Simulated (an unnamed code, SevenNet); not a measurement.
## How the lattice parameter a of InSe (P-6m2, No. 187; cell taken from a computed entry) moves with the method

No measured value is used here.

| level (code) | value (Å) |
|---|---|
| SevenNet-0 | 4.084 |
| LDA (unnamed code) | 3.972 |
| PBE (unnamed code) | ___ |
| PBE-D3(BJ) (unnamed code) | 4.036 |
| r²SCAN+rVV10 (unnamed code) | 4.019 |

**Question.** Some entries are withheld; supply them.

**Answer.** 
- PBE (unnamed code), value (Å): 4.087

SevenNet-0: the structure is the same layered one, but its layers lie further apart than in PBE (c is 19.60 Å against 18.64 Å). SevenNet-0, PBE, PBE-D3(BJ): the relaxation could not lower the start's symmetry, so the cell can be a saddle point above a distorted one. LDA: LDA has no dispersion term either, though it tends to give short spacings of layers, chains or molecules. PBE: the cell comes from a level without a dispersion term, which matters for the spacing of layers, chains or molecules. Cutoffs differ between the levels. The unnamed code's density-functional and Hartree–Fock values are scalar-relativistic unless marked +SOC, with PAW data made under PBE.

Machine-learned potentials (SevenNet-0) are trained on DFT data: a solid inside that data is no test of them.
